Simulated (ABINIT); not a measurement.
Worked example: self-consistent single point of NaCl (I4mm, 2 atoms in the cell) in ABINIT.

Method: PBE, norm-conserving pseudopotentials (PseudoDojo nc-sr-05 PBE standard) (plane waves; ABINIT).

The change in words: 1 x 1 x 1 supercell, one Cl atom moved by 0.02 angstrom along z. Reference geometry:
```yaml
crystal:
  lattice:
    - [0.00000, 2.82846, 2.82846]
    - [2.82846, 0.00000, 2.82846]
    - [2.82846, 2.82846, 0.00000]
  atoms:
    - { symbol: Na, position: [0.00000, 0.00000, 0.00000] }
    - { symbol: Cl, position: [0.50000, 0.50000, 0.50000] }
```

Reference input (self-consistent single point, DFT, PBE, plane waves, norm-conserving pseudopotentials (PseudoDojo nc-sr-05 PBE standard)): pseudos = [Na.upf, Cl.upf]; ecut = 44 Ha; occopt = 3; tsmear = 0.01 eV; ngkpt = 5 5 5; nshiftk = 1; shiftk = 0 0 0; potentials = PseudoDojo nc-sr-05 PBE standard; nband = 13; kptopt = 1; nstep = 50; tolvrs = 1e-11. This run's input differs from it in these lines:

```diff
@@ -5,5 +5,5 @@
 rprim
-        -0.0000000000    5.3450147545    5.3450147545
-         5.3450147545   -0.0000000000    5.3450147545
-         5.3450147545    5.3450147545   -0.0000000000
+         0.0000000000    5.3450147545    5.3450147545
+         5.3450147545    0.0000000000    5.3450147545
+         5.3450147545    5.3450147545    0.0000000000
 natom 2
@@ -14,3 +14,3 @@
          0.0000000000    0.0000000000    0.0000000000
-         5.3450147545    5.3450147545    5.3450147545
+         5.3450147545    5.3450147545    5.3828040088
 ecut 44
```

Output, abridged:

```
--- !BeginCycle
solver: {iscf: 7, nstep: 50, nline: 4, wfoptalg: 0, }
tolerances: {tolvrs: 1.00E-11, }
...

     iter   Etot(hartree)      deltaE(h)  residm     vres2
 ETOT  1  -62.208892390930    -6.221E+01 1.411E-01 1.409E+02
 ETOT  2  -62.245060458536    -3.617E-02 3.550E-03 1.400E+01
 ETOT  3  -62.246425533175    -1.365E-03 5.307E-04 6.690E-01
 ETOT  4  -62.246443585477    -1.805E-05 2.614E-04 6.454E-02
 ETOT  5  -62.246445287306    -1.702E-06 7.290E-05 3.007E-03
   [... 2 lines left out ...]
 ETOT  8  -62.246445830231    -1.310E-11 2.732E-05 2.544E-08
 ETOT  9  -62.246445830230     9.805E-13 6.578E-06 3.533E-10
 ETOT 10  -62.246445830232    -1.464E-12 2.681E-05 3.039E-11
 ETOT 11  -62.246445830231     9.663E-13 6.372E-06 5.408E-13
 At SCF step   11       vres2   =  5.41E-13 < tolvrs=  1.00E-11 =>converged.

 Cartesian components of stress tensor (hartree/bohr^3)
  sigma(1 1)= -1.81880199E-05  sigma(3 2)=  0.00000000E+00
  sigma(2 2)= -1.81880199E-05  sigma(3 1)=  0.00000000E+00
  sigma(3 3)= -1.87121558E-05  sigma(2 1)=  0.00000000E+00

 ----iterations are completed or convergence reached----

 reduced coordinates (array xred) for    2 atoms
       0.000000000000      0.000000000000      0.000000000000
       0.503534999999      0.503534999999      0.496465000001
 cartesian forces (eV/Angstrom) at end:
    1     -0.00000000000000    -0.00000000000000     0.02631020264227
    2      0.00000000000000     0.00000000000000    -0.02631020264227
 frms,max,avg= 1.5190203E-02 2.6310203E-02   0.000E+00  0.000E+00 -1.091E-05 e/A
   [... lines left out ...]
 Fermi (or HOMO) energy (hartree) =   0.08505   Average Vxc (hartree)=  -0.30003
   [... lines left out ...]
total_energy        : -6.22464458302306E+01
total_energy_eV     : -1.69381193140710E+03
band_energy         : -9.66521223743106E+00
...

-Cartesian components of stress tensor (GPa)         [Pressure=  5.4025E-01 GPa]
- sigma(1 1)= -5.35109929E-01  sigma(3 2)=  0.00000000E+00
- sigma(2 2)= -5.35109929E-01  sigma(3 1)=  0.00000000E+00
- sigma(3 3)= -5.50530537E-01  sigma(2 1)=  0.00000000E+00

 Calculation completed.
```

The run converged in 11 iterations. Against the reference run the free energy stays essentially unchanged (within 1 meV/atom), the pressure stays at 0.54 GPa, the largest force goes from 0.000 to 0.026 eV/Å and the gap on the mesh stays at 5.074 eV.

The starting cell has typed, rounded lattice constants, without a prior relaxation at this level. Its lattice was rescaled by up to half a per cent. For this run, on top of that: 1 x 1 x 1 supercell, one Cl atom moved by 0.02 angstrom along z.

Cost on one core of a shared machine: roughly 40 s.
